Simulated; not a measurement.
A zigzag WSe2 nanoribbon, N = 5, bare edges, off equilibrium:

```yaml
crystal:
  lattice:
    - [23.50000, 0.00000, 0.00000]
    - [0.00000, 14.50000, 0.00000]
    - [0.00000, 0.00000, 3.32000]
  atoms:
    - { symbol: Se, position: [0.23491, 0.38690, 0.00000], spin: -0.4 }
    - { symbol: Se, position: [0.23491, 0.61310, 0.00000], spin: -0.4 }
    - { symbol: W, position: [0.27568, 0.50000, 0.50000], spin: -0.4 }
    - { symbol: Se, position: [0.35726, 0.38690, 0.50000] }
    - { symbol: Se, position: [0.35726, 0.61310, 0.50000] }
    - { symbol: W, position: [0.39802, 0.50000, 0.00000] }
    - { symbol: Se, position: [0.47960, 0.38690, 0.00000] }
    - { symbol: Se, position: [0.47960, 0.61310, 0.00000] }
    - { symbol: W, position: [0.52036, 0.50000, 0.50000] }
    - { symbol: Se, position: [0.60194, 0.38690, 0.50000] }
    - { symbol: Se, position: [0.60194, 0.61310, 0.50000] }
    - { symbol: W, position: [0.64274, 0.50000, 0.00000] }
    - { symbol: Se, position: [0.72428, 0.38690, 0.00000], spin: 0.4 }
    - { symbol: Se, position: [0.72428, 0.61310, 0.00000], spin: 0.4 }
    - { symbol: W, position: [0.76509, 0.50000, 0.50000], spin: 0.4 }
```

The numbers are results of PBE (plane waves to 420 eV, PAW), not measurements. Mesh 1×1×20. Collinear spin, started with opposed moments. It repeats along c; a and b span vacuum. A hypothetical model, cut from the flat sheet. Values not marked SOC lack spin–orbit coupling. Fermi–Dirac width 0.05 eV. The two edges differ, and the field of the images 11 Å away isn't corrected.

What forces act on the atoms (eV/Å, in the order given)?


| atom | Fx | Fy | Fz |
|---|---|---|---|
| Se1 | -0.389 | 0.182 | 0.000 |
| Se2 | -0.389 | -0.182 | 0.000 |
| W3 | 0.414 | 0.000 | 0.000 |
| Se4 | -0.028 | -0.722 | 0.000 |
| Se5 | -0.028 | 0.722 | 0.000 |
| W6 | 0.161 | 0.000 | 0.000 |
| Se7 | -0.063 | -0.705 | 0.000 |
| Se8 | -0.063 | 0.705 | 0.000 |
| W9 | 0.137 | 0.000 | 0.000 |
| Se10 | 0.020 | -0.667 | 0.000 |
| Se11 | 0.020 | 0.667 | 0.000 |
| W12 | -0.297 | 0.000 | 0.000 |
| Se13 | 0.941 | -0.481 | 0.000 |
| Se14 | 0.941 | 0.481 | 0.000 |
| W15 | -1.375 | 0.000 | 0.000 |
